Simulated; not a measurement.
Starting geometry of a relaxation of a model of amorphous Zr3Hf3Nb3Ta3Mo3W3O45, as a machine-learned potential (CHGNet) left it. It is a model cell: composition and starting density were chosen by hand, and all elements were melted together.

```
HfMoNbTaWZrO15
1.0
    9.45866     0.00000     0.00000
    0.00000     9.45866     0.00000
    0.00000     0.00000     9.45866
Zr Hf Nb Ta Mo W O
3 3 3 3 3 3 45
Direct
  0.53572   0.18894   0.13544
  0.62466   0.91697   0.61643
  0.01185   0.90402   0.51141
  0.14725   0.82848   0.13512
  0.85821   0.39284   0.93224
  0.50221   0.64612   0.28799
  0.18721   0.23635   0.11635
  0.75486   0.37112   0.30554
  0.76829   0.93318   0.25291
  0.51599   0.23616   0.80822
  0.96213   0.30121   0.59405
  0.46265   0.68256   0.89349
  0.39188   0.97112   0.37150
  0.76795   0.57050   0.57927
  0.29869   0.46365   0.70740
  0.27941   0.97926   0.83708
  0.82839   0.80450   0.91800
  0.14011   0.53580   0.37280
  0.15585   0.34557   0.28026
  0.29906   0.79651   0.95477
  0.15369   0.40796   0.56711
  0.47360   0.08538   0.95071
  0.94263   0.46453   0.41776
  0.33867   0.54325   0.38078
  0.02418   0.29383   0.02332
  0.47301   0.48044   0.84276
  0.99821   0.90332   0.28029
  0.89198   0.49500   0.71327
  0.92115   0.24561   0.77616
  0.33781   0.81156   0.24217
  0.62064   0.80241   0.91993
  0.22613   0.96352   0.46049
  0.56805   0.99029   0.22736
  0.81493   0.95769   0.04738
  0.51046   0.80799   0.44579
  0.50102   0.06469   0.49763
  0.65596   0.54769   0.41350
  0.56089   0.38231   0.23941
  0.86765   0.71699   0.52464
  0.00147   0.12542   0.51941
  0.83239   0.88218   0.73871
  0.43282   0.89348   0.73975
  0.13472   0.93123   0.72277
  0.35153   0.30905   0.04387
  0.30647   0.16384   0.77430
  0.70765   0.75135   0.23474
  0.11306   0.62360   0.20056
  0.47566   0.62217   0.08115
  0.78469   0.95557   0.46140
  0.11863   0.70004   0.47713
  0.34524   0.12427   0.24823
  0.18427   0.02939   0.02339
  0.01615   0.78656   0.97403
  0.83709   0.44384   0.14682
  0.18252   0.43463   0.84551
  0.63426   0.66796   0.67726
  0.44265   0.33700   0.63647
  0.81079   0.60888   0.93022
  0.66470   0.29403   0.94978
  0.75090   0.17756   0.24752
  0.76526   0.33867   0.53218
  0.63478   0.11342   0.71796
  0.32690   0.65037   0.70480
```

These are PBE, scalar-relativistic without spin-orbit coupling (plane waves to 420 eV, PAW) values and carry that method's errors. Sampling: the zone centre alone; Fermi-Dirac width 0.02 eV; no spin polarisation. The cell may change its volume, not its shape.

Bonds are counted up to Zr-Zr 3.41 Å, Zr-Hf 3.38 Å, Zr-Nb 3.27 Å, Zr-Ta 3.27 Å, Zr-Mo 3.22 Å, Zr-W 3.22 Å, Zr-O 2.65 Å, Hf-Hf 3.34 Å, Hf-Nb 3.23 Å, Hf-Ta 3.23 Å, Hf-Mo 3.19 Å, Hf-W 3.19 Å, Hf-O 2.65 Å, Nb-Nb 3.12 Å, Nb-Ta 3.12 Å, Nb-Mo 3.08 Å, Nb-W 3.08 Å, Nb-O 2.53 Å, Ta-Ta 3.12 Å, Ta-Mo 3.08 Å, Ta-W 3.08 Å, Ta-O 2.60 Å, Mo-Mo 3.04 Å, Mo-W 3.04 Å, Mo-O 2.42 Å, W-W 3.04 Å, W-O 2.51 Å, O-O 1.58 Å. Two cations that share two anions don't count as bonded, nor two that share one unless they lie closer than Zr-Zr 3.32 Å, Zr-Hf 3.28 Å, Zr-Nb 3.18 Å, Zr-Ta 3.18 Å, Zr-Mo 3.14 Å, Zr-W 3.14 Å, Hf-Hf 3.25 Å, Hf-Nb 3.15 Å, Hf-Ta 3.15 Å, Hf-Mo 3.10 Å, Hf-W 3.10 Å, Nb-Nb 3.04 Å, Nb-Ta 3.04 Å, Nb-Mo 3.00 Å, Nb-W 3.00 Å, Ta-Ta 3.04 Å, Ta-Mo 3.00 Å, Ta-W 3.00 Å, Mo-Mo 2.95 Å, Mo-W 2.95 Å, W-W 2.95 Å.

### Question
What does the relaxation do?

### Answer
The energy falls by 26 meV/atom in 33 steps, and the largest force component goes from 1.20 to 0.021 eV/Å. The run converged. The volume changes by +4.0 %, to 880.1 Å³ (the energy change holds a step of up to some meV/atom where a fresh plane-wave basis is taken at the new cell). Stress components of up to 0.8 GPa stay. Mean coordination at one set of cut-offs (metal atoms count anions alone where O, N, F or Cl are present): Zr 7.00 to 7.33, Hf 6.33 to 6.33, Nb 5.67 to 5.67, Ta 6.00 to 5.33, Mo 5.33 to 5.33, W 5.67 to 5.00, O 2.40 to 2.33. A later run seeded with moments lost them.

### Question
How do the atoms move (Å, apart from the cell's own change and a common shift)?

### Answer

```json
[
 {"atom": "O59", "dx": "0.38", "dy": "0.56", "dz": "-0.89"},
 {"atom": "O22", "dx": "0.78", "dy": "0.51", "dz": "0.35"},
 {"atom": "O63", "dx": "-0.29", "dy": "-0.26", "dz": "-0.69"},
 {"atom": "O26", "dx": "-0.50", "dy": "0.59", "dz": "0.14"},
 {"atom": "O45", "dx": "0.17", "dy": "-0.42", "dz": "0.46"},
 {"atom": "O55", "dx": "-0.43", "dy": "0.44", "dz": "-0.08"},
 {"atom": "O57", "dx": "-0.16", "dy": "-0.01", "dz": "0.59"},
 {"atom": "Hf5", "dx": "0.49", "dy": "0.18", "dz": "-0.29"},
 {"atom": "O31", "dx": "0.12", "dy": "0.11", "dz": "-0.56"},
 {"atom": "O48", "dx": "0.37", "dy": "0.37", "dz": "0.18"},
 {"atom": "O36", "dx": "-0.28", "dy": "-0.27", "dz": "0.36"},
 {"atom": "O42", "dx": "-0.32", "dy": "-0.30", "dz": "0.23"},
 {"atom": "Zr1", "dx": "-0.19", "dy": "0.05", "dz": "0.41"},
 {"atom": "Ta10", "dx": "0.42", "dy": "-0.03", "dz": "0.05"},
 {"atom": "Ta12", "dx": "0.01", "dy": "0.29", "dz": "0.28"},
 {"atom": "O33", "dx": "-0.07", "dy": "0.09", "dz": "0.37"},
 {"atom": "W16", "dx": "-0.28", "dy": "-0.22", "dz": "0.11"},
 {"atom": "O50", "dx": "-0.02", "dy": "-0.12", "dz": "-0.34"},
 {"atom": "O53", "dx": "0.03", "dy": "0.35", "dz": "0.01"},
 {"atom": "O34", "dx": "-0.25", "dy": "-0.22", "dz": "0.08"},
 {"atom": "O56", "dx": "0.14", "dy": "-0.12", "dz": "-0.27"},
 {"atom": "O29", "dx": "0.28", "dy": "0.04", "dz": "-0.16"},
 {"atom": "O24", "dx": "-0.06", "dy": "-0.16", "dz": "-0.28"},
 {"atom": "O58", "dx": "0.24", "dy": "0.19", "dz": "-0.07"},
 {"atom": "O54", "dx": "0.08", "dy": "-0.14", "dz": "-0.27"},
 {"atom": "O51", "dx": "-0.14", "dy": "-0.07", "dz": "0.27"},
 {"atom": "O46", "dx": "-0.08", "dy": "0.13", "dz": "0.26"},
 {"atom": "W18", "dx": "-0.01", "dy": "-0.04", "dz": "-0.28"},
 {"atom": "O20", "dx": "-0.12", "dy": "-0.02", "dz": "0.25"},
 {"atom": "Zr2", "dx": "-0.05", "dy": "-0.21", "dz": "0.16"},
 {"atom": "O47", "dx": "-0.01", "dy": "-0.10", "dz": "-0.25"},
 {"atom": "Mo13", "dx": "-0.14", "dy": "-0.08", "dz": "0.21"},
 {"atom": "O28", "dx": "0.12", "dy": "0.03", "dz": "-0.23"},
 {"atom": "Nb8", "dx": "0.12", "dy": "0.03", "dz": "-0.22"},
 {"atom": "O52", "dx": "0.01", "dy": "-0.09", "dz": "0.24"},
 {"atom": "O41", "dx": "0.23", "dy": "-0.04", "dz": "-0.08"},
 {"atom": "Mo14", "dx": "0.14", "dy": "-0.03", "dz": "-0.20"},
 {"atom": "O25", "dx": "0.19", "dy": "-0.11", "dz": "-0.12"},
 {"atom": "O62", "dx": "0.08", "dy": "-0.23", "dz": "0.02"},
 {"atom": "Hf4", "dx": "-0.08", "dy": "0.01", "dz": "0.23"},
 {"atom": "Mo15", "dx": "-0.24", "dy": "0.03", "dz": "0.05"},
 {"atom": "O37", "dx": "0.15", "dy": "-0.05", "dz": "-0.18"},
 {"atom": "O32", "dx": "-0.17", "dy": "-0.16", "dz": "0.03"},
 {"atom": "O44", "dx": "-0.05", "dy": "-0.09", "dz": "0.20"},
 {"atom": "O49", "dx": "-0.16", "dy": "-0.07", "dz": "0.14"},
 {"atom": "O35", "dx": "-0.12", "dy": "-0.09", "dz": "0.16"},
 {"atom": "Zr3", "dx": "-0.19", "dy": "0.04", "dz": "0.10"},
 {"atom": "O39", "dx": "0.10", "dy": "-0.04", "dz": "-0.17"},
 {"atom": "O23", "dx": "0.07", "dy": "-0.04", "dz": "-0.19"},
 {"atom": "O38", "dx": "0.13", "dy": "0.05", "dz": "-0.14"},
 {"atom": "O19", "dx": "-0.14", "dy": "-0.14", "dz": "0.00"},
 {"atom": "O21", "dx": "0.02", "dy": "-0.19", "dz": "0.00"},
 {"atom": "Ta11", "dx": "0.04", "dy": "-0.03", "dz": "-0.18"},
 {"atom": "O27", "dx": "-0.17", "dy": "0.02", "dz": "0.05"},
 {"atom": "O40", "dx": "-0.09", "dy": "-0.07", "dz": "-0.14"},
 {"atom": "Hf6", "dx": "0.01", "dy": "0.02", "dz": "0.18"},
 {"atom": "W17", "dx": "0.11", "dy": "0.10", "dz": "-0.07"},
 {"atom": "O30", "dx": "-0.05", "dy": "0.02", "dz": "0.15"},
 {"atom": "O43", "dx": "-0.15", "dy": "0.04", "dz": "-0.03"},
 {"atom": "Nb9", "dx": "-0.10", "dy": "0.05", "dz": "0.11"},
 {"atom": "O61", "dx": "0.07", "dy": "0.01", "dz": "-0.13"},
 {"atom": "Nb7", "dx": "-0.03", "dy": "-0.12", "dz": "0.06"},
 {"atom": "O60", "dx": "0.01", "dy": "0.03", "dz": "0.05"}
]
```
